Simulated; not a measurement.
## OH on the (0001) surface of wurtzite GaN (2x2 with 3 H on 4 top atoms; a constructed slab, bottom: 3 H on 4 bottom sites), one in a cell of 36 Å², started at the site 'hollow H'

Host crystal: wurtzite GaN, with a band gap (PBE, scalar-relativistic without spin-orbit coupling).

The numbers are results of r2SCAN, at the PBE geometry (plane waves to 500 eV, PAW), not measurements.

Slab: 48 atoms, 13.8 Å thick at the start with caps and adatoms under the adsorbate (thin: gaps and levels are the slab's own); k 4x4x1, smearing 0.01 eV, dipole-corrected; single point; no symmetry held, on the structure that PBE left; spin-polarised, ending with about 1.0 μB a cell; orders that need a larger cell were not tried, no spin-orbit, no U, no dispersion correction. The program's check for a lower electronic state was not made. At the end it is bonded to Ga. In PBE it is, or lies within 0.03 eV of, the lowest of the starts that converged; the order may differ at this level.

The energy of the end state, in which the adsorbate took H from the surface, giving H2O, against H2O(g) − ½ H2(g) at the same level is 3.6 kJ/mol. The gap of the slab on its k-mesh is 0.60 eV. The highest filled level below the top vacuum level is 4.10 eV and the change of the step from the bottom to the top vacuum level, against the clean slab is -1.31 eV. The magnetic moment of the cell is 1.00 μB. The caution is the clean host was not checked against rearrangement in a larger or rattled cell and the note is in the relaxation the adsorbate left its starting site by 1.3 Å.

A negative adsorption energy means that the adsorbate is more stable on the surface than in its reference.
